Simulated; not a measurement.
Pressure series in Mn3Ir

The reference is Mn₃Ir (space group P6_3/mmc, No. 194; a = 5.1049 Å, c = 3.9974 Å; non-magnetic; a cell from a computed database, its experimental status unchecked).

Cell and atoms are relaxed at each pressure.

Computed with PBEsol, no spin-orbit coupling.

Notes on the quantities. enthalpy: H = E + PV relative to the base's energy.

| case | shortest interatomic distance | enthalpy |
|---|---|---|
| base | 2.402 Å | – |
| pressure −2 GPa | 2.405 Å | -0.14 eV/atom |
| pressure −1 GPa | 2.404 Å | -0.07 eV/atom |
| pressure 0.3 GPa | 2.402 Å | +0.02 eV/atom |
| pressure 0.7 GPa | 2.401 Å | +0.05 eV/atom |
| pressure 1.5 GPa | 2.400 Å | +0.11 eV/atom |
| pressure 3 GPa | 2.398 Å | +0.21 eV/atom |
| pressure 5 GPa | 2.394 Å | +0.35 eV/atom |
| pressure 7.5 GPa | 2.390 Å | +0.52 eV/atom |
| pressure 10 GPa | 2.386 Å | +0.69 eV/atom |

Load acts through the strain it causes; cell and atoms are relaxed under it. Whether these cells are dynamically stable was not tested. Competing high-pressure phases were not computed. The base was started from parallel Mn moments, which were not kept, and all final runs are without spin polarisation. This does not show that the ground state is non-magnetic: Mn₃Ir in its known cubic phase is an antiferromagnet with large Mn moments, and no antiferromagnetic order is compared here. The distances and enthalpies are those of the non-magnetic state, which is more compact than a state with large Mn moments.
